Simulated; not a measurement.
## BaHfO3: shear stress against shear

BaHfO3 (cubic perovskite, Pm-3m, 14.373 Å³/atom and stress up to 0.01 GPa in the relaxed cell, cube axes along x, y and z) under an engineering shear γ in the xy plane. PBEsol in a plane-wave DFT program (PAW, default set), 420 eV, 8×8×8 Γ-centred mesh, Fermi-Dirac smearing 0.05 eV; ions are relaxed, or left where forces stay under 0.02 eV/Å, within the symmetry of each cell. Stress is positive for a compressed cell.

Here s stands for strain and y for shear stress.

| strain (%) | shear stress (GPa) |
|---|---|
| 0.00 | 0.00 |
| 0.66 | -0.61 |
| 1.34 | -1.24 |
| 2.00 | -1.85 |
| 4.00 | ? |

Taking a straight line for y over the 4 complete rows: Means: s 1.0000, y -0.925. About the means, the sum of products is -2.0642 and the sum of squares of s is 2.2312; the slope is their ratio. Least squares gives y = 0.000 - 0.9252·s. Residuals (row less fit): 0.000, 0.001, 0.000, 0.000; standard error 0.001 (degrees of freedom: 2). The slope gives the elastic constant C44 = 92.52 ± 0.04 GPa (± standard error of the fit, which holds the terms cut off).

### Question
What does the fit predict for y at s = 4.00, and how far is the calculated value from it?

### Answer
y = 0.000 - 0.9252 × 4.00 = -3.701 GPa. The calculation gives -3.71 GPa, 0.009 GPa below the prediction (0.2 % of the range of y in the table). The row lies outside the fitted rows, so this is an extrapolation. The scatter of the fitted rows lies at the last printed digit.

The primitive cell can neither tilt nor turn polar against its symmetry, as such crystals can under strain. Rows are the converged runs of the series near zero and its far end, less any whose ions stayed unrelaxed beside relaxed ones; series whose fitted rows scatter by over a few per cent of the range, as at a crossing or softening among them, aren't shown in this form. Most that stay on the fit to the last digits aren't either.
